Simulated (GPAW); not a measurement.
# GPAW run on a (001) slab of Al (cut from a parent of space group no. 225; 4 atoms in the cell): self-consistent single point

Computed with PBEsol, GPAW PAW datasets PBEsol (made by gpaw-setup) (plane waves; GPAW).

This input was run:

```python
from ase import Atoms
from ase.units import GPa
from gpaw import GPAW

atoms = Atoms(['Al', 'Al', 'Al', 'Al'],
              cell=[[2.872374, 0.000000, 0.000000],
                    [-2.872374, 2.872374, 0.000000],
                    [0.000000, 0.000000, 20.093310]],
              scaled_positions=[[0.000000, 0.000000, 0.449458],
                                [0.000000, 0.500000, 0.348375],
                                [0.000000, 0.000000, 0.651625],
                                [0.000000, 0.500000, 0.550542]],
              pbc=True)

calc = GPAW(mode={'name': 'pw', 'ecut': 600},
            xc='PBEsol',
            kpts=(7, 7, 1),
            occupations={'name': 'methfessel-paxton', 'width': 0.1, 'order': 0},
            nbands=-12,
            convergence={'density': 1e-05, 'energy': 1e-05},
            symmetry={'symmorphic': False, 'tolerance': 0.0005},
            maxiter=120,
            txt='-')

atoms.calc = calc

energy = atoms.get_potential_energy()
print('Energy (eV):', round(energy, 6))
forces = atoms.get_forces()
print('Forces (eV/Ang):')
print(forces.round(5))
stress = atoms.get_stress()
print('Stress (GPa, Voigt):', (stress / GPa).round(4))
```

Output (repeated stretches shortened):

```
Input parameters:
  convergence: {density: 1e-05,
                energy: 1e-05}
  kpts: [7 7 1]
  maxiter: 120
  mode: {ecut: 600,
         name: pw}
  nbands: -12
  occupations: {name: methfessel-paxton,
                order: 0,
                width: 0.1}
  symmetry: {symmorphic: False,
             tolerance: 0.0005}
  xc: PBEsol

species:
  Al:
    name: Aluminium
    Z: 13.0
    valence: 3
    core: 10
    charge: 0.0
    file: Al.PBEsol.gz

    # Using partial waves for Al as LCAO basis

Reference energy: -26360.510908  # eV

Spin-paired calculation

site-packages/gpaw/utilities/gpts.py:44: UserWarning: Initial realspace grid (18,24,120) inconsistent with symmetries.
site-packages/gpaw/utilities/gpts.py:71: UserWarning: Using symmetrized grid: (24,24,120).

  warnings.warn('Using symmetrized grid: ({},{},{}).\n'.format(*N_c))
Convergence criteria:
 Maximum [total energy] change in last 3 cyles: 1e-05 eV / valence electron
 Maximum integral of absolute [dens]ity change: 1e-05 electrons / valence electron
 Maximum integral of absolute [eigenst]ate change: 4e-08 eV^2 / valence electron
 Maximum number of scf [iter]ations: 120

Symmetries present (total): 8
Symmetries with fractional translations: 4
49 k-points: 7 x 7 x 1 Monkhorst-Pack grid
16 k-points in the irreducible part of the Brillouin zone
       k-points in crystal coordinates                weights
   0:     0.00000000    0.00000000    0.00000000          1/49
   1:     0.14285714   -0.28571429    0.00000000          2/49
   2:     0.14285714   -0.14285714    0.00000000          4/49
   [... 7 lines left out ...]
          ...
  15:     0.42857143    0.42857143    0.00000000          4/49

Wave functions: Plane wave expansion
  Cutoff energy: 600.000 eV
  Number of coefficients (min, max): 5506, 5558
  Pulay-stress correction: 0.000000 eV/Ang^3 (de/decut=0.000000)

Occupation numbers: Methfessel-Paxton:
  width: 0.1000  # eV
  order: 0

Eigensolver

Densities:
  Coarse grid: 24*24*120 grid
  Fine grid: 48*48*240 grid
  Total Charge: 0.000000

Density mixing:
  Method: separate
  Backend: pulay
  Linear mixing parameter: 0.05
  old densities: 5
  Damping of long wavelength oscillations: 50

Hamiltonian:
  XC and Coulomb potentials evaluated on a 48*48*240 grid
  External potential:
    NoExternalPotential

XC parameters: PBEsol with 2 nearest neighbor stencil

Number of atoms: 4
Number of atomic orbitals: 16
Number of bands in calculation: 18
Number of valence electrons: 12
Bands to converge: occupied

Density initialized from atomic densities
  16 bands from LCAO basis set
  2 bands from random numbers

Atomic positions and initial magnetic moments

Positions:
   0 Al     0.000000    0.000000    9.031099    ( 0.0000,  0.0000,  0.0000)
   1 Al    -1.436187    1.436187    7.000007    ( 0.0000,  0.0000,  0.0000)
   2 Al     0.000000    0.000000   13.093303    ( 0.0000,  0.0000,  0.0000)
   3 Al    -1.436187    1.436187   11.062211    ( 0.0000,  0.0000,  0.0000)

Unit cell:
           periodic     x           y           z      points  spacing
  1. axis:    yes    2.872374    0.000000    0.000000    24     0.0846
  2. axis:    yes   -2.872374    2.872374    0.000000    24     0.1197
  3. axis:    yes    0.000000    0.000000   20.093310   120     0.1674

  Lengths:   2.872374   4.062150  20.093310
  Angles:   90.000000  90.000000 135.000000

Effective grid spacing dv^(1/3) = 0.1339

     iter     time        total  log10-change:
                         energy   eigst   dens
iter:   1 --:--:--   -15.368280
iter:   2 --:--:--   -15.286296   -1.52  -0.86
iter:   3 --:--:--   -15.230270   -2.34  -0.92
iter:   4 --:--:--   -15.199710   -2.64  -1.06
iter:   5 --:--:--   -15.215925   -2.95  -1.35
iter:   6 --:--:--   -15.195612   -3.39  -1.52
iter:   7 --:--:--   -15.192260   -4.01  -1.99
iter:   8 --:--:--   -15.194445   -4.29  -2.29
iter:   9 --:--:--   -15.192119   -4.41  -2.08
iter:  10 --:--:--   -15.192128   -5.47  -2.98
iter:  11 --:--:--   -15.192130c  -6.04  -3.02
iter:  12 --:--:--   -15.192123c  -6.32  -3.11
iter:  13 --:--:--   -15.192120c  -6.81  -3.43
iter:  14 --:--:--   -15.192122c  -7.38  -3.64
iter:  15 --:--:--   -15.192125c  -7.59c -3.70
iter:  16 --:--:--   -15.192126c  -7.97c -3.90
iter:  17 --:--:--   -15.192126c  -8.60c -4.16
iter:  18 --:--:--   -15.192128c  -8.83c -4.19
iter:  19 --:--:--   -15.192128c  -9.88c -4.37
iter:  20 --:--:--   -15.192128c -10.00c -4.43
iter:  21 --:--:--   -15.192128c -10.78c -4.46
iter:  22 --:--:--   -15.192128c  -9.66c -4.49
iter:  23 --:--:--   -15.192128c  -9.90c -4.67
iter:  24 --:--:--   -15.192128c -10.18c -4.85
iter:  25 --:--:--   -15.192128c -10.63c -5.08c

Converged after 25 iterations.

Dipole moment: (0.000000, 0.000000, -0.000000) |e|*Ang

Energy contributions relative to reference atoms: (reference = -26360.510908)

Kinetic:        +10.200088
Potential:       -5.043584
External:        +0.000000
XC:             -20.323681
Entropy (-ST):   -0.012265
Local:           -0.018819
SIC:             +0.000000
--------------------------
Free energy:    -15.198260
Extrapolated:   -15.192128

Showing only first 2 kpts
 Kpt  Band  Eigenvalues  Occupancy
  0     4     -1.66928    2.00000
  0     5      1.75666    0.00000
  0     6      3.78345    0.00000
  0     7      4.93916    0.00000

  1     4     -0.99132    2.00000
  1     5      1.99015    0.00000
  1     6      2.36752    0.00000
  1     7      3.23456    0.00000

Fermi level: 0.08222

No gap
No difference between direct/indirect transitions
Energy (eV): -15.192128

Forces in eV/Ang:
  0 Al    0.00000    0.00000    0.22273
  1 Al   -0.00000   -0.00000   -0.15555
  2 Al    0.00000   -0.00000    0.15555
  3 Al    0.00000    0.00000   -0.22273

Stress tensor:
     0.017783     0.000000     0.000000
     0.000000     0.017783     0.000000
     0.000000     0.000000    -0.002983
Stress (GPa, Voigt): [ 2.8491  2.8491 -0.4779  0.      0.      0.    ]
```

The run converged in 25 iterations. GPAW prints stress with tension positive.

The starting cell has typed, rounded lattice constants, without a prior relaxation at this level. The slab is cut from that crystal, and its faces are unrelaxed. Its lattice was rescaled by up to half a per cent.

Cost on one core of a shared machine: roughly 90 s.
